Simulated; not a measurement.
**A computed series for BaFeO3: element substitutions**

Start from BaFeO$_{3}$ in the cubic perovskite structure (space group Pm-3m, No. 221; a = 3.8848 Å; ferromagnetic).

Each row replaces one element on all its sites; cell and atoms are relaxed.

Computed with PBEsol, without spin-orbit coupling.

```
change      density  shortest interatomic distance
-------  ----------  -----------------------------
base     6.83 g/cm³                        1.942 Å
O → Te   6.66 g/cm³                        2.619 Å
Ba → Mg  4.35 g/cm³                        1.829 Å
Fe → Re  9.70 g/cm³                        1.996 Å
```

Stability against distortions was not tested. As relaxed here, BaFeTe3 and MgFeO3 are hypothetical phases, not in the database extracts checked. For BaReO3 in this form, whether it has been made was not checked. No Hubbard U is applied and the magnetic state is the run's own (BaFeO3 ferromagnetic; MgFeO3 ferromagnetic); small cells can't hold the antiferromagnetic order that many such compounds have, so gaps and moments can be off. Spin-polarised in the final run: BaFeTe3, base and MgFeO3; the other runs are not. An odd electron count without spin: BaReO3. Many cubic perovskites are stable only at high temperature; tilts and polar distortions were not tested.
